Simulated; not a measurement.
**AlN: response to strain**

Start from AlN in the zinc blende structure (space group F-43m, No. 216).

```yaml
crystal:
  lattice:
    - [0.00000, 2.20159, 2.20159]
    - [2.20159, 0.00000, 2.20159]
    - [2.20159, 2.20159, 0.00000]
  atoms:
    - { symbol: Al, position: [0.00000, 0.00000, 0.00000] }
    - { symbol: N, position: [0.25000, 0.25000, 0.25000] }
```

Cartesian axes are those of the cell as printed.

Strains are applied to the cell and any free atomic positions relax; under biaxial strain the out-of-plane vector relaxes too.

Level of theory: PBE, PAW, cutoff 420 eV, without spin-orbit coupling.

| biaxial strain, plane normal [001], relaxed out of plane (%) | band gap (eV) |
|---|---|
| 0 | 3.31 |
| 0.5 | 3.25 |
| 1 | 3.19 |
| 1.5 | ? |
| 2 | 3.09 |
| 2.5 | 3.04 |
| 3 | 2.99 |

Q: Fit E_g = E₀ + Dε (ε in %) to the rows shown and predict the withheld row.

A: Least squares on the printed values gives E₀ = 3.30 eV, D = -106 meV per % of strain (largest residual 0.01 eV); this predicts 3.15 eV, and the run gives 3.14 eV, in agreement.

Stability against distortions was not tested. This is not the structure that AlN has at room temperature and ambient pressure.
